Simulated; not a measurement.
# A computed series for CaO: thickness series

Consider CaO in the rock salt structure (space group Fm-3m, No. 225).

```yaml
crystal:
  lattice:
    - [0.00000, 2.41535, 2.41535]
    - [2.41535, 0.00000, 2.41535]
    - [2.41535, 2.41535, 0.00000]
  atoms:
    - { symbol: O, position: [0.00000, 0.00000, 0.00000] }
    - { symbol: Ca, position: [0.50000, 0.50000, 0.50000] }
```

Cartesian axes are those of the cell as printed.

Free-standing slabs (2 atom(s) a layer) normal to the z axis with 15 Å of vacuum; in-plane cell held at bulk.

Method: PBE, without spin-orbit coupling.

Notes on the quantities. layer's space group: with vacuum; excess energy per area of both faces: slab less bulk energy over the cell's area: twice a surface energy.

```csv
case,layer's space group,band gap,excess energy per area of both faces,shortest interatomic distance,thickness between the outermost nuclei
base,–,3.66 eV,–,2.415 Å,–
1 layer,P4/mmm (No. 123),2.15 eV,–,2.415 Å,–
2 layers,P4/nmm (No. 129),2.60 eV,1.25 J/m²,2.310 Å,2.34 Å
3 layers,P4/mmm (No. 123),2.82 eV,1.30 J/m²,2.366 Å,4.76 Å
4 layers,P4/nmm (No. 129),2.89 eV,1.29 J/m²,2.358 Å,7.17 Å
5 layers,P4/mmm (No. 123),2.94 eV,1.29 J/m²,2.360 Å,9.59 Å
6 layers,P4/nmm (No. 129),2.96 eV,1.29 J/m²,2.359 Å,12.00 Å
7 layers,P4/mmm (No. 123),2.97 eV,1.29 J/m²,2.359 Å,14.42 Å
```

Slab and bulk use different k-meshes, which limits the precision of the excess energy. No phonon test of stability was made.
